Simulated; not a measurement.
The reference is BaBrF in the PbFCl type structure (space group P4/nmm, No. 129; a = 4.493 Å, c = 7.495 Å; a model cell). Axes: x, y, z lie along a, b, c of the conventional cell.

(Cell as relaxed with PBE-D3(BJ).)

Levels (PAW): PBE-D3(BJ) (420 eV, scalar-relativistic without spin-orbit coupling); PBEsol-D3(BJ) (420 eV, scalar-relativistic without spin-orbit coupling).

Each level relaxes its own structure.

```tsv
base	PBE-D3(BJ)	PBEsol-D3(BJ)
volume per atom	25.22 Å³	23.62 Å³
lattice parameter a	4.493 Å	4.409 Å
band gap	4.81 eV	4.59 eV
```

One thing is altered: uniaxial stress, 5 GPa compression along x; all other stress components relax to zero.

| quantity | PBE-D3(BJ) | PBEsol-D3(BJ) |
|---|---|---|
| valence-band top at Γ (three highest levels, from the VBM) | 0.00, -0.36, -0.37 eV | ___ |
| shift of the gap caused by the change | -0.48 eV | ___ |
| strain response (xx, yy, zz) | (−9.48, +1.75, +5.14) % | ___ |
| energy relative to the base (free energy F) | +38 meV/atom | ___ |

**Question.** Given the PBE-D3(BJ) results, estimate those of PBEsol-D3(BJ).

**Answer.** 
- valence-band top at Γ (three highest levels, from the VBM), PBEsol-D3(BJ): 0.00, -0.34, -0.36 eV
- shift of the gap caused by the change, PBEsol-D3(BJ): -0.50 eV
- strain response (xx, yy, zz), PBEsol-D3(BJ): (−8.89, +1.58, +4.93) %
- energy relative to the base (free energy F), PBEsol-D3(BJ): +33 meV/atom

PBE-D3(BJ)'s energy relative to the base lies 4.0 meV/atom above PBEsol-D3(BJ)'s. Neither level is exact; PBEsol-D3(BJ) is the comparison here, not a measurement.

Stability under load was not tested beyond the relaxation.
